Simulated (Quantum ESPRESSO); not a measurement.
# Quantum ESPRESSO run on Mn₃Si (I4mm, 4 atoms in the cell): self-consistent single point

Method: LDA (PZ), GBRV 1.5 ultrasoft (LDA) pseudopotentials (plane waves; Quantum ESPRESSO 7.5).

Input as run:

```fortran
&control
    calculation = 'scf'
    prefix = 'Mn3Si'
    outdir = './tmp/'
    pseudo_dir = './'
    tprnfor = .true.
    tstress = .true.
/
&system
    ibrav = 0
    nat = 4
    ntyp = 2
    ecutwfc = 50
    ecutrho = 400
    occupations = 'smearing'
    smearing = 'gaussian'
    degauss = 0.0073499
    nspin = 2
    starting_magnetization(1) = 0.267
/
&electrons
    conv_thr = 1.0e-11
    mixing_beta = 0.3
/
ATOMIC_SPECIES
Mn    54.9380  mn_lda_v1.5.uspp.F.UPF
Si    28.0850  si_lda_v1.uspp.F.UPF
ATOMIC_POSITIONS angstrom
Mn    1.41519300    1.41519300    1.41519300
Mn    4.24557900    4.24557900    4.24557900
Mn    2.83038600    2.83038600    2.88038760
Si    0.00000000    0.00000000    0.00000000
K_POINTS automatic
5 5 5  0 0 0
CELL_PARAMETERS angstrom
   0.00000000     2.83038600     2.83038600
   2.83038600     0.00000000     2.83038600
   2.83038600     2.83038600     0.00000000
```

The program printed (abridged):

```
     Message from routine setup:
     using ibrav=0 with symmetry is DISCOURAGED, use correct ibrav instead
     G-vector sticks info
     --------------------
     sticks:   dense  smooth     PW     G-vecs:    dense   smooth      PW
     Sum        1573     793    241                41151    14553    2421

     bravais-lattice index     =            0
     lattice parameter (alat)  =       7.5641  a.u.
     unit-cell volume          =     306.0297 (a.u.)^3
     number of atoms/cell      =            4
     number of atomic types    =            2
     number of electrons       =        49.00
     number of Kohn-Sham states=           30
     kinetic-energy cutoff     =      50.0000  Ry
     charge density cutoff     =     400.0000  Ry
     scf convergence threshold =      1.0E-11
     mixing beta               =       0.3000
     number of iterations used =            8  plain     mixing
     Exchange-correlation= SLA  PZ   NOGX NOGC
                           (   1   1   0   0   0   0   0)

     crystal axes: (cart. coord. in units of alat)
               a(1) = (   0.000000   0.707107   0.707107 )
               a(2) = (   0.707107   0.000000   0.707107 )
               a(3) = (   0.707107   0.707107   0.000000 )

     reciprocal axes: (cart. coord. in units 2 pi/alat)
               b(1) = ( -0.707107  0.707107  0.707107 )
               b(2) = (  0.707107 -0.707107  0.707107 )
               b(3) = (  0.707107  0.707107 -0.707107 )

     ./mn_lda_v1.5.uspp.F.UPF
     Pseudo is Ultrasoft + core correction, Zval = 15.0
     Using radial grid of  859 points,  6 beta functions with:
     Q(r) pseudized with  8 coefficients,  rinner =    0.950   0.950   0.950
                                                       0.950   0.950

     ./si_lda_v1.uspp.F.UPF
     Pseudo is Ultrasoft + core correction, Zval =  4.0
     Using radial grid of  899 points,  6 beta functions with:
     Q(r) pseudized with  8 coefficients,  rinner =    0.900   0.900   0.900
                                                       0.900   0.900

     atomic species   valence    mass     pseudopotential
     Mn               15.00    54.93800     Mn( 1.00)
     Si                4.00    28.08500     Si( 1.00)

     Starting magnetic structure
     atomic species   magnetization
     Mn              0.267
     Si              0.000

      8 Sym. Ops. (no inversion) found

   Cartesian axes

     site n.     atom                  positions (alat units)
         1        Mn     tau(   1) = (   0.3535534   0.3535534   0.3535534  )
         2        Mn     tau(   2) = (   1.0606602   1.0606602   1.0606602  )
         3        Mn     tau(   3) = (   0.7071068   0.7071068   0.7195985  )
         4        Si     tau(   4) = (   0.0000000   0.0000000   0.0000000  )

     number of k points=    18  Gaussian smearing, width (Ry)=  0.0073
                       cart. coord. in units 2pi/alat
        k(    1) = (   0.0000000   0.0000000   0.0000000), wk =   0.0080000
        k(    2) = (   0.1414214   0.1414214  -0.1414214), wk =   0.0640000
        k(    3) = (   0.2828427   0.2828427  -0.2828427), wk =   0.0640000
   [... 15 lines left out ...]

     Dense  grid:    41151 G-vectors     FFT dimensions: (  50,  50,  50)

     Smooth grid:    14553 G-vectors     FFT dimensions: (  36,  36,  36)

     Initial potential from superposition of free atoms

     starting charge      47.4992, renormalised to      49.0000

     Self-consistent Calculation

     iteration #  1     ecut=    50.00 Ry     beta= 0.30
     Davidson diagonalization with overlap
     ethr =  1.00E-02,  avg # of iterations =  2.8

     total energy              =    -642.32581549 Ry
     estimated scf accuracy    <       4.21687941 Ry

     total magnetization       =     5.06 Bohr mag/cell
     absolute magnetization    =     5.29 Bohr mag/cell

     iteration #  2     ecut=    50.00 Ry     beta= 0.30
     Davidson diagonalization with overlap
     ethr =  8.61E-03,  avg # of iterations =  3.2

     total energy              =    -642.77611932 Ry
     estimated scf accuracy    <       1.48957977 Ry

     total magnetization       =     6.06 Bohr mag/cell
     absolute magnetization    =     6.36 Bohr mag/cell

     iteration #  3     ecut=    50.00 Ry     beta= 0.30
     Davidson diagonalization with overlap
     ethr =  3.04E-03,  avg # of iterations =  4.7

     total energy              =    -642.86558894 Ry
     estimated scf accuracy    <       6.09825292 Ry

     total magnetization       =     6.55 Bohr mag/cell
     absolute magnetization    =     6.66 Bohr mag/cell

   [... 55 blocks of this kind left out ...]

     iteration # 59     ecut=    50.00 Ry     beta= 0.30
     Davidson diagonalization with overlap
     ethr =  9.51E-13,  avg # of iterations =  2.5

     total energy              =    -643.30458494 Ry
     estimated scf accuracy    <          1.6E-10 Ry

     total magnetization       =     1.09 Bohr mag/cell
     absolute magnetization    =     3.64 Bohr mag/cell

     iteration # 60     ecut=    50.00 Ry     beta= 0.30
     Davidson diagonalization with overlap
     ethr =  3.17E-13,  avg # of iterations =  4.5

     Magnetic moment per site  (integrated on atomic sphere of radius R)
     atom   1 (R=0.250)  charge= 13.3066  magn= -0.5979
     atom   2 (R=0.250)  charge= 13.3066  magn= -0.5979
     atom   3 (R=0.250)  charge= 13.2361  magn=  2.2031
     atom   4 (R=0.253)  charge=  2.1151  magn=  0.0301

     End of self-consistent calculation

 ------ SPIN UP ------------

          k = 0.0000 0.0000 0.0000 (  1837 PWs)   bands (ev):

   -62.3075 -60.5033 -60.4748 -31.4368 -31.4368 -31.4358 -29.7181 -29.7181
   -29.7164 -29.6047 -29.6047 -29.6044   6.2442  13.4516  13.4704  13.6172
    13.6172  13.6467  14.7886  14.7945  14.7945  17.4241  17.4421  18.0422
    18.0422  18.0439  18.6919  18.6934  21.0827  22.2544

          k = 0.1414 0.1414-0.1414 (  1841 PWs)   bands (ev):

   -62.3065 -60.5013 -60.4779 -31.4396 -31.4394 -31.4359 -29.7069 -29.7069
   -29.6994 -29.6242 -29.6136 -29.6135   6.7780  12.9356  13.1151  13.1256
    14.3872  14.3903  14.6070  14.7962  14.7963  17.3101  17.3343  17.5261
    17.6696  17.6708  18.5537  18.5573  20.6128  21.6798

   [... 16 blocks of this kind left out ...]

 ------ SPIN DOWN ----------

          k = 0.0000 0.0000 0.0000 (  1837 PWs)   bands (ev):

   -61.1649 -61.1273 -59.8139 -30.3517 -30.3517 -30.3444 -30.2734 -30.2713
   -30.2713 -29.0020 -29.0019 -29.0019   6.2958  13.3831  13.3895  13.3895
    13.8638  13.8795  15.9153  15.9236  15.9236  17.5936  17.5936  17.5990
    18.2182  18.2213  18.8763  18.8995  21.3379  22.0045

          k = 0.1414 0.1414-0.1414 (  1841 PWs)   bands (ev):

   -61.1604 -61.1303 -59.8155 -30.3560 -30.3489 -30.3412 -30.2803 -30.2778
   -30.2669 -29.0052 -28.9984 -28.9979   6.8258  12.8338  13.2944  13.2967
    14.3704  14.3759  15.6087  15.7800  15.7849  16.9613  17.1044  17.1079
    18.3844  18.3855  18.8069  18.8184  20.8976  21.8784

   [... 16 blocks of this kind left out ...]

     the Fermi energy is    17.3759 ev

!    total energy              =    -643.30458494 Ry
     estimated scf accuracy    <          8.4E-12 Ry
     smearing contrib. (-TS)   =      -0.00160804 Ry
     internal energy E=F+TS    =    -643.30297690 Ry

     The total energy is F=E-TS. E is the sum of the following terms:
     one-electron contribution =    -296.48935597 Ry
     hartree contribution      =     176.03036853 Ry
     xc contribution           =     -83.21675989 Ry
     ewald contribution        =    -439.62722957 Ry

     total magnetization       =     1.09 Bohr mag/cell
     absolute magnetization    =     3.64 Bohr mag/cell

     convergence has been achieved in  60 iterations

     Forces acting on atoms (cartesian axes, Ry/au):

     atom    1 type  1   force =    -0.00000000    0.00000000    0.00302433
     atom    2 type  1   force =     0.00000000    0.00000000    0.00302433
     atom    3 type  1   force =     0.00000000   -0.00000000   -0.00870409
     atom    4 type  2   force =    -0.00000000    0.00000000    0.00265543

     Total force =     0.010055     Total SCF correction =     0.000002

          total   stress  (Ry/bohr**3)                   (kbar)     P=     -184.88
  -0.00125692   0.00000000  -0.00000000         -184.90        0.00       -0.00
   0.00000000  -0.00125692  -0.00000000            0.00     -184.90       -0.00
  -0.00000000  -0.00000000  -0.00125648           -0.00       -0.00     -184.84

   JOB DONE.
```

The run converged in 60 iterations.

The starting cell comes from a database of computed structures (which also holds hypothetical and non-ambient phases and stackings), without a prior relaxation at this level. Its lattice was rescaled by up to half a per cent. One atom was moved a little off its site on purpose. The magnetic order is the one reached from the typed start; others were not searched systematically. With a pressure of about -18 GPa the cell is away from its equilibrium volume at this level.

Cost on one core of a shared machine: roughly 3 min.
